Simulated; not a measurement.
## BaTe: energy against strain

BaTe (rock salt, Fm-3m, 44.070 Å³/atom at rest, cube axes along x, y and z) under a strain ε along a cube axis (axis z), the other axes held. PBE in a plane-wave DFT program (PAW, default set), 420 eV, 8×8×8 Γ-centred mesh, Fermi-Dirac smearing 0.05 eV; ions are relaxed within the symmetry of each cell.

Here s stands for strain and y for E less E0.

| strain (%) | E less E0 (meV/atom) |
|---|---|
| -3.00 | ? |
| -1.50 | 2.21 |
| -1.00 | 0.96 |
| -0.50 | 0.24 |
| 0.00 | 0.00 |
| 0.50 | 0.22 |
| 1.00 | 0.88 |
| 1.50 | 1.93 |

Problem. Fit y against s with a parabola, and predict the withheld value at s = -3.00.

Solution. Least squares gives y = 0.000 - 0.0729·s + 0.9200·s². Residuals (row less fit): 0.031, -0.033, -0.026, 0.000, 0.026, 0.033, -0.031; standard error 0.037 (degrees of freedom: 4). Twice the quadratic coefficient over the volume, 2 × 0.9200 meV × 10⁴ × 0.1602 / 44.070 Å³, is the elastic constant C11 = 67 ± 1.2 GPa. At the withheld row, y = 0.000 - 0.0729 × (-3.0) + 0.9200 × (-3.0)² = 8.499 meV/atom. The calculation gives 9.48 meV/atom, 0.981 meV/atom above the prediction (10.3 % of the range of y in the table). The row lies outside the fitted rows, so this is an extrapolation. From the scatter of the fitted rows alone, a prediction at this place has a standard error of 0.141 meV/atom, so the miss is 7.0 times that.

One order more, fitted to all 13 runs of the series, follows each within 0.01, so the miss is the next term of a smooth law. Rows are the converged runs of the series near zero and its far end; series whose fitted rows scatter by over a few per cent of the range, as at a crossing or softening among them, aren't shown in this form. Most that stay on the fit to the last digits aren't either.
